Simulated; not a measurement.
Start of a relaxation of Ru 8H (hcchchhc) (a stacking that need not occur in nature):

```yaml
crystal:
  lattice:
    - [2.69534, 0.00000, 0.00000]
    - [-1.34767, 2.33423, 0.00000]
    - [0.00000, 0.00000, 17.60590]
  atoms:
    - { symbol: Ru, position: [0.00000, 0.00000, 0.00000] }
    - { symbol: Ru, position: [0.66667, 0.33333, 0.12500] }
    - { symbol: Ru, position: [0.33333, 0.66667, 0.25000] }
    - { symbol: Ru, position: [0.00000, 0.00000, 0.37500] }
    - { symbol: Ru, position: [0.33333, 0.66667, 0.50000] }
    - { symbol: Ru, position: [0.66667, 0.33333, 0.62500] }
    - { symbol: Ru, position: [0.33333, 0.66667, 0.75000] }
    - { symbol: Ru, position: [0.66667, 0.33333, 0.87500] }
```

Method: PBE (plane waves to 420 eV, PAW). Spin–orbit coupling is left out; the runs are not spin-polarised. Its k-point mesh 27×27×6, Fermi–Dirac width 0.1 eV.

Held fixed: nothing of the cell; free forces relaxed under 0.01 eV/Å.

What does it relax into, and how much energy is released?

The energy falls by 0.090 eV, and the end has space group P-3m1, which the start had and the run cannot lower.

```yaml
crystal:
  lattice:
    - [2.71188, 0.00000, 0.00000]
    - [-1.35594, 2.34855, 0.00000]
    - [0.00000, 0.00000, 17.37679]
  atoms:
    - { symbol: Ru, position: [0.00000, 0.00000, 0.99970] }
    - { symbol: Ru, position: [0.66667, 0.33333, 0.12199] }
    - { symbol: Ru, position: [0.33333, 0.66667, 0.25301] }
    - { symbol: Ru, position: [0.00000, 0.00000, 0.37530] }
    - { symbol: Ru, position: [0.33333, 0.66667, 0.50019] }
    - { symbol: Ru, position: [0.66667, 0.33333, 0.62705] }
    - { symbol: Ru, position: [0.33333, 0.66667, 0.74795] }
    - { symbol: Ru, position: [0.66667, 0.33333, 0.87481] }
```
